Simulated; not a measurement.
Consider a 64-atom cell of (Al,Ga)N started in the zinc blende structure, site fractions Al 0.500, Ga 0.500, short-range order -0.02 in the first shell of the mixed sites (0 is random, a negative value favours unlike neighbours), space group P1 at the end. Its start:

```yaml
crystal:
  lattice:
    - [8.94887, -0.00003, 0.00000]
    - [-0.00003, 8.94883, -0.00001]
    - [0.00000, -0.00001, 8.94884]
  atoms:
    - { symbol: Ga, position: [0.50211, 0.99943, 0.00021] }
    - { symbol: Al, position: [0.74990, 0.24972, 0.99866] }
    - { symbol: Ga, position: [0.74898, 0.00032, 0.25264] }
    - { symbol: Ga, position: [0.99735, 0.00129, 0.99895] }
    - { symbol: Ga, position: [0.25003, 0.25262, 0.99978] }
    - { symbol: Ga, position: [0.50011, 0.49918, 0.99957] }
    - { symbol: Ga, position: [0.74932, 0.75007, 0.99892] }
    - { symbol: Ga, position: [0.25102, 0.99983, 0.25311] }
    - { symbol: Al, position: [0.49997, 0.25000, 0.25151] }
    - { symbol: Ga, position: [0.75036, 0.50019, 0.25223] }
    - { symbol: Al, position: [0.50144, 0.00054, 0.50012] }
    - { symbol: Al, position: [0.75058, 0.24983, 0.50154] }
    - { symbol: Al, position: [0.75012, 0.00056, 0.74787] }
    - { symbol: Ga, position: [0.00055, 0.49984, 0.99950] }
    - { symbol: Ga, position: [0.25080, 0.74802, 0.00079] }
    - { symbol: Ga, position: [0.99954, 0.25134, 0.25342] }
    - { symbol: Al, position: [0.24984, 0.49951, 0.25197] }
    - { symbol: Al, position: [0.50063, 0.74999, 0.25253] }
    - { symbol: Al, position: [0.99888, 0.00035, 0.50085] }
    - { symbol: Al, position: [0.24941, 0.25044, 0.49990] }
    - { symbol: Ga, position: [0.50019, 0.50029, 0.50029] }
    - { symbol: Al, position: [0.74994, 0.75043, 0.50055] }
    - { symbol: Ga, position: [0.24976, 0.00091, 0.74623] }
    - { symbol: Ga, position: [0.50227, 0.25050, 0.74716] }
    - { symbol: Al, position: [0.75035, 0.49902, 0.74766] }
    - { symbol: Al, position: [0.99990, 0.74906, 0.25226] }
    - { symbol: Al, position: [0.99937, 0.49898, 0.50061] }
    - { symbol: Ga, position: [0.25002, 0.74923, 0.49984] }
    - { symbol: Al, position: [0.99868, 0.25057, 0.74789] }
    - { symbol: Al, position: [0.24949, 0.49949, 0.74838] }
    - { symbol: Al, position: [0.50130, 0.74982, 0.74841] }
    - { symbol: Ga, position: [0.99804, 0.74939, 0.74642] }
    - { symbol: N, position: [0.62516, 0.13109, 0.12512] }
    - { symbol: N, position: [0.87212, 0.37173, 0.12215] }
    - { symbol: N, position: [0.87491, 0.12536, 0.38172] }
    - { symbol: N, position: [0.12493, 0.12539, 0.12564] }
    - { symbol: N, position: [0.37472, 0.37519, 0.13162] }
    - { symbol: N, position: [0.62205, 0.62827, 0.12832] }
    - { symbol: N, position: [0.87757, 0.87164, 0.12839] }
    - { symbol: N, position: [0.37821, 0.12799, 0.37928] }
    - { symbol: N, position: [0.62559, 0.36870, 0.37630] }
    - { symbol: N, position: [0.87790, 0.62764, 0.37949] }
    - { symbol: N, position: [0.62843, 0.12188, 0.62139] }
    - { symbol: N, position: [0.87446, 0.37517, 0.62410] }
    - { symbol: N, position: [0.87151, 0.12795, 0.87076] }
    - { symbol: N, position: [0.12463, 0.62404, 0.13161] }
    - { symbol: N, position: [0.37880, 0.87222, 0.12856] }
    - { symbol: N, position: [0.12792, 0.37851, 0.37855] }
    - { symbol: N, position: [0.37506, 0.62476, 0.36934] }
    - { symbol: N, position: [0.62178, 0.87162, 0.37868] }
    - { symbol: N, position: [0.12132, 0.12829, 0.62119] }
    - { symbol: N, position: [0.36934, 0.37478, 0.62482] }
    - { symbol: N, position: [0.62871, 0.62744, 0.62754] }
    - { symbol: N, position: [0.87172, 0.87853, 0.62167] }
    - { symbol: N, position: [0.37549, 0.12542, 0.87470] }
    - { symbol: N, position: [0.63107, 0.37531, 0.87413] }
    - { symbol: N, position: [0.87171, 0.62169, 0.87148] }
    - { symbol: N, position: [0.11867, 0.87553, 0.37629] }
    - { symbol: N, position: [0.12471, 0.61881, 0.62450] }
    - { symbol: N, position: [0.38124, 0.87499, 0.62407] }
    - { symbol: N, position: [0.12453, 0.37468, 0.86839] }
    - { symbol: N, position: [0.37521, 0.62449, 0.86794] }
    - { symbol: N, position: [0.62570, 0.87556, 0.86836] }
    - { symbol: N, position: [0.12458, 0.87454, 0.87415] }
```

The mixing enthalpy is taken against the end members in the zinc blende type (which need not be the stable form of AlN and GaN), relaxed in the same cell and mesh.

Computed with PBE (plane waves to 420 eV, PAW). No spin–orbit coupling; PBE gaps are too small against experiment. Its k-point mesh 2×2×2 shifted by 0.5, 0.5, 0.5, Fermi–Dirac width 0.01 eV.

```json
[
 {"end member": "AlN", "weight": "0.500", "volume per atom (Å³)": "10.67", "PBE gap (eV)": "3.31"},
 {"end member": "GaN", "weight": "0.500", "volume per atom (Å³)": "11.77", "PBE gap (eV)": "1.54"}
]
```

Problem. Predict the alloy's volume, bond lengths, mixing enthalpy and gap.

Solution. 
* **volume per atom**: 11.20 Å³
* **Ga–N bonds**: 1.967 Å on average, from 1.950 to 1.982 (64)
* **Al–N bonds**: 1.910 Å on average, from 1.893 to 1.925 (64)
* **mixing enthalpy per site of the mixed sublattice**: 5 meV
* **departure of the mean lattice parameter from Vegard's line**: under 0.15 %, inside the noise of the relaxations
* **PBE gap over the mesh and listed points off it**: 2.62 eV
